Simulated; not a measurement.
The parent structure is Cr in the bcc (W type) structure (space group Im-3m, No. 229; a = 2.8142 Å; non-magnetic).

The other end (x = 1) is Fe in the bcc (W type) structure (space group Im-3m, No. 229; ferromagnetic): 10.82 Å³/atom, gap zero.

All numbers come from PBEsol, spin-orbit coupling left out.

For the base:

```
Quantity                             Result
-----------------------------  ------------
Shortest interatomic distance       2.437 Å
Largest site moment                 0.00 μB
Magnetic state                 non-magnetic
```

The change: Fe replaces 75.0 % of the Cr, ordered in a cell of 4 atoms (starting symmetry Cmmm) and fully relaxed.

Starting cell:

```xyz
4
Lattice="-1.3969 1.3969 -1.3969 1.3969 -1.3969 -1.3969 -5.5877 -5.5877 0.0000" Properties=species:S:1:pos:R:3 pbc="T T T"
Fe     0.0000     0.0000     0.0000
Cr    -4.1908    -4.1908    -1.3969
Fe    -2.7938    -2.7938     0.0000
Fe    -1.3969    -1.3969    -1.3969
```

Question: Predict the new shortest interatomic distance, largest site moment and magnetic state.

Answer: The shortest interatomic distance falls by 0.027 Å to 2.410 Å; the largest site moment goes from zero to 2.28 μB; the magnetic state becomes ferrimagnetic (base: non-magnetic), with the Fe moments parallel and a small opposite moment of −0.17 μB on Cr.

The magnetic state is the one reached from the starting moments; the real material's order can differ, and small cells can't hold many antiferromagnetic ones. These are small ordered cells, not random alloys; other orderings at the same x differ. No phonon test of stability was made. The base lost its starting moment; in CrFe3 the Fe atoms stayed magnetic, while the Cr moment, started parallel to theirs, turned opposite. Spin-polarised in the final run: CrFe3 and Fe; the other runs are not. Real Cr is antiferromagnetic at low temperature and ambient pressure, an order that this cell doesn't hold.
